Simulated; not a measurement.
Structure of molten Si24O36N8 (periodic cell): The frame is taken from the liquid, at a set temperature of 3300 K (mean kinetic temperature of the stretch 3408 K), run with the CHGNet potential and a short-range wall. O and N atoms were pushed apart under 1.9 Å during the dynamics, to hinder bonds among them. The volume is set by the preparation, not predicted. It is a model cell: composition and starting density were chosen by hand, and all elements were melted together. Levels lie close to the Fermi energy in this frame, and no moments were tried. The stretch lasted under a few ps.

```
CELL_PARAMETERS angstrom
      9.85370     0.00000     0.00000
      0.00000     9.85370     0.00000
      0.00000     0.00000     9.85370
ATOMIC_POSITIONS crystal
  Si 0.95358 0.18204 0.79034
  Si 0.85241 0.10324 0.10454
  Si 0.34554 0.57271 0.14028
  Si 0.63332 0.56383 0.12351
  Si 0.47989 0.13185 0.76349
  Si 0.68286 0.09748 0.55345
  Si 0.43690 0.18021 0.43404
  Si 0.23770 0.24210 0.79280
  Si 0.63698 0.84053 0.10687
  Si 0.60593 0.31382 0.30285
  Si 0.11852 0.91962 0.09564
  Si 0.97393 0.71334 0.57145
  Si 0.66748 0.81397 0.58786
  Si 0.49867 0.83868 0.83438
  Si 0.19078 0.50123 0.69647
  Si 0.27133 0.28735 0.22601
  Si 0.23949 0.67313 0.47985
  Si 0.52552 0.62980 0.37545
  Si 0.97750 0.95697 0.58373
  Si 0.49275 0.91193 0.36373
  Si 0.91476 0.39114 0.56639
  Si 0.23134 0.74087 0.91190
  Si 0.28150 0.96292 0.28426
  Si 0.96351 0.14699 0.38346
  O  0.87853 0.32287 0.70436
  O  0.18437 0.17347 0.33712
  O  0.38905 0.71273 0.83940
  O  0.25706 0.67355 0.06042
  O  0.43451 0.05911 0.28685
  O  0.03925 0.98394 0.43319
  O  0.12082 0.12607 0.83271
  O  0.67022 0.23644 0.20338
  O  0.74447 0.94724 0.07342
  O  0.17470 0.83056 0.21331
  O  0.25916 0.43663 0.84489
  O  0.87181 0.19777 0.24394
  O  0.48877 0.54656 0.07395
  O  0.42836 0.28574 0.29990
  O  0.44645 0.97452 0.77895
  O  0.15040 0.87841 0.94968
  O  0.50680 0.86830 0.00921
  O  0.12170 0.34702 0.70055
  O  0.70709 0.68373 0.05740
  O  0.28178 0.41653 0.13320
  O  0.63257 0.80456 0.75628
  O  0.38475 0.22314 0.85302
  O  0.88810 0.54516 0.55719
  O  0.62397 0.17097 0.72075
  O  0.19916 0.52960 0.51583
  O  0.33776 0.85981 0.40873
  O  0.04958 0.87027 0.69592
  O  0.85093 0.06461 0.70662
  O  0.59457 0.67081 0.50640
  O  0.83281 0.17552 0.92571
  O  0.09732 0.74599 0.45670
  O  0.98342 0.31284 0.43960
  O  0.13458 0.66113 0.71945
  O  0.81102 0.06673 0.45185
  O  0.97040 0.99001 0.09602
  O  0.25724 0.99975 0.13125
  N  0.58398 0.92857 0.51580
  N  0.41259 0.21752 0.61674
  N  0.28513 0.14528 0.65709
  N  0.60561 0.21205 0.44227
  N  0.84398 0.81738 0.54830
  N  0.35485 0.58920 0.36119
  N  0.66855 0.50216 0.29792
  N  0.57601 0.80538 0.26465
```

Calculation: PBE, scalar-relativistic without spin-orbit coupling (plane waves to 420 eV, PAW). Sampling: the zone centre alone; Fermi-Dirac width 0.1 eV; no spin polarisation. One k-point is coarse where levels lie close to the Fermi energy, as here: forces can move by some tenths of an eV/Å on a denser mesh.

What static pressure (without the ions' kinetic part) does the frame have on this sampling and cutoff?

5.81 GPa

Give the DFT forces beside those of the CHGNet potential, and the mean absolute difference of the components.


```json
[
 {"atom": "Si1", "Fx": "-3.26", "Fy": "-1.25", "Fz": "1.94", "Fx CHGNet": "-3.50", "Fy CHGNet": "-1.28", "Fz CHGNet": "2.04"},
 {"atom": "Si2", "Fx": "-3.04", "Fy": "-0.47", "Fz": "-3.54", "Fx CHGNet": "-2.69", "Fy CHGNet": "-0.70", "Fz CHGNet": "-3.93"},
 {"atom": "Si3", "Fx": "-1.40", "Fy": "-2.32", "Fz": "3.99", "Fx CHGNet": "-0.99", "Fy CHGNet": "-2.18", "Fz CHGNet": "3.63"},
 {"atom": "Si4", "Fx": "3.75", "Fy": "-2.98", "Fz": "4.55", "Fx CHGNet": "3.49", "Fy CHGNet": "-2.45", "Fz CHGNet": "4.19"},
 {"atom": "Si5", "Fx": "-2.55", "Fy": "0.23", "Fz": "-1.78", "Fx CHGNet": "-2.01", "Fy CHGNet": "-0.34", "Fz CHGNet": "-0.50"},
 {"atom": "Si6", "Fx": "-0.80", "Fy": "1.20", "Fz": "0.87", "Fx CHGNet": "-0.51", "Fy CHGNet": "0.63", "Fz CHGNet": "0.63"},
 {"atom": "Si7", "Fx": "0.02", "Fy": "0.48", "Fz": "3.71", "Fx CHGNet": "0.71", "Fy CHGNet": "0.50", "Fz CHGNet": "0.48"},
 {"atom": "Si8", "Fx": "-2.25", "Fy": "2.76", "Fz": "-1.32", "Fx CHGNet": "-2.55", "Fy CHGNet": "3.57", "Fz CHGNet": "-0.92"},
 {"atom": "Si9", "Fx": "-1.00", "Fy": "-1.58", "Fz": "-0.58", "Fx CHGNet": "-0.69", "Fy CHGNet": "-1.67", "Fz CHGNet": "-1.01"},
 {"atom": "Si10", "Fx": "-1.83", "Fy": "6.67", "Fz": "6.22", "Fx CHGNet": "-2.93", "Fy CHGNet": "6.70", "Fz CHGNet": "6.50"},
 {"atom": "Si11", "Fx": "-1.97", "Fy": "2.70", "Fz": "1.83", "Fx CHGNet": "-1.67", "Fy CHGNet": "2.47", "Fz CHGNet": "1.66"},
 {"atom": "Si12", "Fx": "0.96", "Fy": "-1.29", "Fz": "1.37", "Fx CHGNet": "1.28", "Fy CHGNet": "-0.69", "Fz CHGNet": "1.37"},
 {"atom": "Si13", "Fx": "3.33", "Fy": "-5.53", "Fz": "1.30", "Fx CHGNet": "3.87", "Fy CHGNet": "-5.24", "Fz CHGNet": "1.36"},
 {"atom": "Si14", "Fx": "-0.58", "Fy": "-1.38", "Fz": "4.55", "Fx CHGNet": "-0.63", "Fy CHGNet": "-1.63", "Fz CHGNet": "4.85"},
 {"atom": "Si15", "Fx": "0.41", "Fy": "-1.51", "Fz": "1.34", "Fx CHGNet": "0.58", "Fy CHGNet": "-0.88", "Fz CHGNet": "0.89"},
 {"atom": "Si16", "Fx": "-1.49", "Fy": "-2.61", "Fz": "0.50", "Fx CHGNet": "-0.95", "Fy CHGNet": "-2.64", "Fz CHGNet": "1.67"},
 {"atom": "Si17", "Fx": "3.47", "Fy": "3.21", "Fz": "-2.40", "Fx CHGNet": "2.61", "Fy CHGNet": "2.94", "Fz CHGNet": "-3.04"},
 {"atom": "Si18", "Fx": "0.46", "Fy": "-1.49", "Fz": "-4.30", "Fx CHGNet": "0.11", "Fy CHGNet": "-1.37", "Fz CHGNet": "-4.52"},
 {"atom": "Si19", "Fx": "-4.75", "Fy": "0.26", "Fz": "1.77", "Fx CHGNet": "-5.15", "Fy CHGNet": "0.21", "Fz CHGNet": "1.39"},
 {"atom": "Si20", "Fx": "3.84", "Fy": "-0.15", "Fz": "2.51", "Fx CHGNet": "2.44", "Fy CHGNet": "0.37", "Fz CHGNet": "1.79"},
 {"atom": "Si21", "Fx": "2.18", "Fy": "-1.32", "Fz": "-0.14", "Fx CHGNet": "2.02", "Fy CHGNet": "-1.64", "Fz CHGNet": "-0.25"},
 {"atom": "Si22", "Fx": "1.24", "Fy": "-1.32", "Fz": "-2.69", "Fx CHGNet": "1.11", "Fy CHGNet": "-0.86", "Fz CHGNet": "-2.67"},
 {"atom": "Si23", "Fx": "-4.86", "Fy": "-0.40", "Fz": "-0.41", "Fx CHGNet": "-3.11", "Fy CHGNet": "0.01", "Fz CHGNet": "-0.11"},
 {"atom": "Si24", "Fx": "-0.83", "Fy": "-0.41", "Fz": "-0.48", "Fx CHGNet": "-0.61", "Fy CHGNet": "-0.62", "Fz CHGNet": "-0.25"},
 {"atom": "O25", "Fx": "-0.50", "Fy": "-1.52", "Fz": "1.59", "Fx CHGNet": "0.37", "Fy CHGNet": "-1.60", "Fz CHGNet": "1.74"},
 {"atom": "O26", "Fx": "1.11", "Fy": "0.37", "Fz": "-0.87", "Fx CHGNet": "0.66", "Fy CHGNet": "0.89", "Fz CHGNet": "-1.69"},
 {"atom": "O27", "Fx": "-2.24", "Fy": "1.15", "Fz": "-0.27", "Fx CHGNet": "-2.37", "Fy CHGNet": "1.04", "Fz CHGNet": "-0.27"},
 {"atom": "O28", "Fx": "-1.53", "Fy": "0.29", "Fz": "-1.69", "Fx CHGNet": "-1.06", "Fy CHGNet": "-0.41", "Fz CHGNet": "-1.55"},
 {"atom": "O29", "Fx": "0.75", "Fy": "-2.93", "Fz": "1.91", "Fx CHGNet": "-0.08", "Fy CHGNet": "-2.99", "Fz CHGNet": "2.46"},
 {"atom": "O30", "Fx": "0.23", "Fy": "3.75", "Fz": "-0.97", "Fx CHGNet": "0.33", "Fy CHGNet": "3.93", "Fz CHGNet": "-0.99"},
 {"atom": "O31", "Fx": "-4.13", "Fy": "1.90", "Fz": "0.90", "Fx CHGNet": "-3.30", "Fy CHGNet": "1.91", "Fz CHGNet": "0.31"},
 {"atom": "O32", "Fx": "3.01", "Fy": "-5.31", "Fz": "-10.96", "Fx CHGNet": "2.35", "Fy CHGNet": "-5.33", "Fz CHGNet": "-11.13"},
 {"atom": "O33", "Fx": "2.00", "Fy": "4.44", "Fz": "0.95", "Fx CHGNet": "1.81", "Fy CHGNet": "4.37", "Fz CHGNet": "1.15"},
 {"atom": "O34", "Fx": "-1.73", "Fy": "-3.42", "Fz": "5.48", "Fx CHGNet": "-1.58", "Fy CHGNet": "-3.14", "Fz CHGNet": "5.51"},
 {"atom": "O35", "Fx": "1.02", "Fy": "1.38", "Fz": "-1.03", "Fx CHGNet": "0.86", "Fy CHGNet": "1.35", "Fz CHGNet": "-1.30"},
 {"atom": "O36", "Fx": "4.59", "Fy": "-2.39", "Fz": "-0.27", "Fx CHGNet": "5.05", "Fy CHGNet": "-2.30", "Fz CHGNet": "-0.64"},
 {"atom": "O37", "Fx": "-1.62", "Fy": "-0.61", "Fz": "-2.12", "Fx CHGNet": "-2.09", "Fy CHGNet": "-0.51", "Fz CHGNet": "-1.66"},
 {"atom": "O38", "Fx": "-1.76", "Fy": "2.61", "Fz": "0.01", "Fx CHGNet": "-1.44", "Fy CHGNet": "2.59", "Fz CHGNet": "0.30"},
 {"atom": "O39", "Fx": "-1.31", "Fy": "1.52", "Fz": "-0.70", "Fx CHGNet": "-1.46", "Fy CHGNet": "1.80", "Fz CHGNet": "-0.82"},
 {"atom": "O40", "Fx": "0.74", "Fy": "-2.81", "Fz": "-5.06", "Fx CHGNet": "0.60", "Fy CHGNet": "-2.80", "Fz CHGNet": "-5.35"},
 {"atom": "O41", "Fx": "0.17", "Fy": "-0.78", "Fz": "-2.19", "Fx CHGNet": "-0.10", "Fy CHGNet": "-0.72", "Fz CHGNet": "-2.22"},
 {"atom": "O42", "Fx": "-2.07", "Fy": "-0.22", "Fz": "-2.88", "Fx CHGNet": "-2.29", "Fy CHGNet": "-0.35", "Fz CHGNet": "-2.99"},
 {"atom": "O43", "Fx": "1.29", "Fy": "2.49", "Fz": "-0.64", "Fx CHGNet": "0.90", "Fy CHGNet": "2.56", "Fz CHGNet": "-0.51"},
 {"atom": "O44", "Fx": "-0.83", "Fy": "1.59", "Fz": "-0.27", "Fx CHGNet": "-0.87", "Fy CHGNet": "1.38", "Fz CHGNet": "-0.01"},
 {"atom": "O45", "Fx": "2.39", "Fy": "-1.26", "Fz": "-2.28", "Fx CHGNet": "2.40", "Fy CHGNet": "-1.14", "Fz CHGNet": "-2.31"},
 {"atom": "O46", "Fx": "2.52", "Fy": "0.57", "Fz": "5.54", "Fx CHGNet": "1.98", "Fy CHGNet": "0.36", "Fz CHGNet": "4.83"},
 {"atom": "O47", "Fx": "1.20", "Fy": "3.44", "Fz": "0.02", "Fx CHGNet": "1.32", "Fy CHGNet": "3.46", "Fz CHGNet": "0.05"},
 {"atom": "O48", "Fx": "4.83", "Fy": "-1.18", "Fz": "-2.18", "Fx CHGNet": "3.86", "Fy CHGNet": "-0.84", "Fz CHGNet": "-2.43"},
 {"atom": "O49", "Fx": "-1.95", "Fy": "-7.22", "Fz": "5.47", "Fx CHGNet": "-1.61", "Fy CHGNet": "-6.75", "Fz CHGNet": "5.87"},
 {"atom": "O50", "Fx": "-0.07", "Fy": "1.18", "Fz": "-0.10", "Fx CHGNet": "-0.27", "Fy CHGNet": "0.66", "Fz CHGNet": "-0.16"},
 {"atom": "O51", "Fx": "0.21", "Fy": "-0.38", "Fz": "-1.04", "Fx CHGNet": "0.08", "Fy CHGNet": "-0.90", "Fz CHGNet": "-1.06"},
 {"atom": "O52", "Fx": "3.68", "Fy": "-0.59", "Fz": "-2.47", "Fx CHGNet": "3.33", "Fy CHGNet": "-0.88", "Fz CHGNet": "-3.17"},
 {"atom": "O53", "Fx": "1.89", "Fy": "1.77", "Fz": "4.91", "Fx CHGNet": "2.14", "Fy CHGNet": "1.68", "Fz CHGNet": "4.83"},
 {"atom": "O54", "Fx": "2.79", "Fy": "-0.14", "Fz": "3.04", "Fx CHGNet": "2.68", "Fy CHGNet": "0.03", "Fz CHGNet": "3.84"},
 {"atom": "O55", "Fx": "-2.25", "Fy": "-0.35", "Fz": "0.12", "Fx CHGNet": "-1.31", "Fy CHGNet": "-0.37", "Fz CHGNet": "0.19"},
 {"atom": "O56", "Fx": "-0.98", "Fy": "-1.32", "Fz": "0.54", "Fx CHGNet": "-0.61", "Fy CHGNet": "-1.31", "Fz CHGNet": "0.70"},
 {"atom": "O57", "Fx": "0.39", "Fy": "-1.51", "Fz": "1.77", "Fx CHGNet": "0.32", "Fy CHGNet": "-1.85", "Fz CHGNet": "1.98"},
 {"atom": "O58", "Fx": "2.25", "Fy": "1.23", "Fz": "0.32", "Fx CHGNet": "2.10", "Fy CHGNet": "0.82", "Fz CHGNet": "0.82"},
 {"atom": "O59", "Fx": "2.67", "Fy": "0.01", "Fz": "0.67", "Fx CHGNet": "2.92", "Fy CHGNet": "0.09", "Fz CHGNet": "0.66"},
 {"atom": "O60", "Fx": "2.47", "Fy": "6.84", "Fz": "-3.51", "Fx CHGNet": "2.09", "Fy CHGNet": "6.14", "Fz CHGNet": "-2.73"},
 {"atom": "N61", "Fx": "-1.56", "Fy": "6.55", "Fz": "-1.61", "Fx CHGNet": "-1.93", "Fy CHGNet": "6.33", "Fz CHGNet": "-1.77"},
 {"atom": "N62", "Fx": "-3.60", "Fy": "-2.08", "Fz": "-4.03", "Fx CHGNet": "-5.21", "Fy CHGNet": "-2.26", "Fz CHGNet": "-1.75"},
 {"atom": "N63", "Fx": "0.17", "Fy": "0.69", "Fz": "-2.72", "Fx CHGNet": "3.23", "Fy CHGNet": "1.49", "Fz CHGNet": "-3.72"},
 {"atom": "N64", "Fx": "0.24", "Fy": "0.51", "Fz": "1.88", "Fx CHGNet": "-0.31", "Fy CHGNet": "-0.16", "Fz CHGNet": "2.98"},
 {"atom": "N65", "Fx": "-1.56", "Fy": "0.36", "Fz": "0.72", "Fx CHGNet": "-1.85", "Fy CHGNet": "0.80", "Fz CHGNet": "0.92"},
 {"atom": "N66", "Fx": "2.35", "Fy": "1.32", "Fz": "-3.66", "Fx CHGNet": "2.39", "Fy CHGNet": "1.64", "Fz CHGNet": "-3.78"},
 {"atom": "N67", "Fx": "-3.62", "Fy": "0.24", "Fz": "-1.48", "Fx CHGNet": "-3.62", "Fy CHGNet": "0.32", "Fz CHGNet": "-1.03"},
 {"atom": "N68", "Fx": "-0.69", "Fy": "-1.70", "Fz": "0.34", "Fx CHGNet": "-0.60", "Fy CHGNet": "-2.25", "Fz CHGNet": "0.71"}
]
```
(forces in eV/Å)
Mean absolute difference 0.370 eV/Å against an r.m.s. DFT component of 2.58 eV/Å.
